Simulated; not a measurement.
**MnSi: response to strain**

The parent structure is MnSi (space group P2_13, No. 198; ferromagnetic).

```
MnSi
1.0
    4.51764     0.00000     0.00000
    0.00000     4.51764     0.00000
    0.00000     0.00000     4.51764
Mn Si
4 4
Direct
  0.13644   0.13644   0.13644
  0.63644   0.36356   0.86356
  0.86356   0.63644   0.36356
  0.36356   0.86356   0.63644
  0.84518   0.84518   0.84518
  0.34518   0.65482   0.15482
  0.15482   0.34518   0.65482
  0.65482   0.15482   0.34518
```

Cartesian axes are those of the cell as printed.

Strains are applied to the cell and any free atomic positions relax; under biaxial strain the out-of-plane vector relaxes too.

The values are results of PBE, PAW, 420 eV (no SOC), not measurements.

Notes on the quantities. pressure: mean of the normal stresses, compression positive; energy relative to the base: free energy F.

```json
[
 {"variant": "base", "shortest interatomic distance": "2.279 Å", "pressure": "0.0 GPa", "energy relative to the base": "0 meV/atom"},
 {"variant": "biaxial strain +1.90 %, plane normal [001], relaxed out of plane", "shortest interatomic distance": "2.295 Å", "pressure": "-5.1 GPa", "energy relative to the base": "+11 meV/atom"},
 {"variant": "isotropic strain −0.35 %", "shortest interatomic distance": "2.273 Å", "pressure": "2.2 GPa", "energy relative to the base": "+0.8 meV/atom"},
 {"variant": "uniaxial strain ε_xx = +1.10 %", "shortest interatomic distance": "2.286 Å", "pressure": "-2.2 GPa", "energy relative to the base": "+1.7 meV/atom"},
 {"variant": "uniaxial strain ε_zz = +0.24 %", "shortest interatomic distance": "2.281 Å", "pressure": "-0.5 GPa", "energy relative to the base": "+0.1 meV/atom"}
]
```

The magnetic state is the one reached from the starting moments; the real material's order can differ, and small cells can't hold many antiferromagnetic ones. Without a gap, meshes like the base's 10×10×10 leave anisotropic stresses uncertain by several tenths of a GPa, and small strain energies with them. Stability against distortions was not tested.
